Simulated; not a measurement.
# Defect calculation: Ni on the B site (Ni_B) in zinc-blende BN

All values below come from PBE, PAW (plane waves to 420 eV). The supercell holds 64 host sites (2×2×2 repeats of the unit cell), with a 2×2×2 shifted k-point sampling for the final energies. Site at the start: the B site. Finite-size correction: monopole term and site-potential alignment. Dielectric constants: PBE linear response of the host. Host gap at this level: 4.46 eV. Finite-size and sampling errors can reach tenths of an eV here. PBE underestimates the host's gap, which shifts levels and can delocalise carriers. Spin–orbit coupling is left out, and no Hubbard U is applied to the open shells. Each state is the lowest found from its start.

| charge | moment (μB) | largest move off a lattice site (Å) | image correction with alignment (eV) | above the lowest spin state (eV) |
|---|---|---|---|---|
| +1 | 2.0 | 0.21 | 0.70 | 0.00 |
| +1† | not spin-polarised | 0.21 | 0.68 | 0.10 |
| 0 | 3.0 | 0.22 | 0.00 | 0.00 |
| 0 | 3.0 | 0.22 | 0.00 | 0.00 |
| −1† | 2.0 | 0.24 | -0.05 | 0.00 |
| −1† | not spin-polarised | 0.24 | -0.05 | 0.48 |
| −2† | 1.0 | 0.26 | 0.56 | 0.00 |

† Not settled in this cell, so not used for a level: charge +1 without spin polarisation, and charge −1 in both spin states: a level filled in part; charge −2: a large or scattered potential alignment.

Starting moments that weren't kept: charge +1 began with 4 μB and ended with 2.0; charge 0 began with 1 μB and ended with 3.0.

Transition levels above the valence-band maximum: ε(+1/0) = 0.34 eV. With a charge missing or unsettled, these needn't be thermodynamic levels.

Flagged in the runs: a doubtful potential alignment.
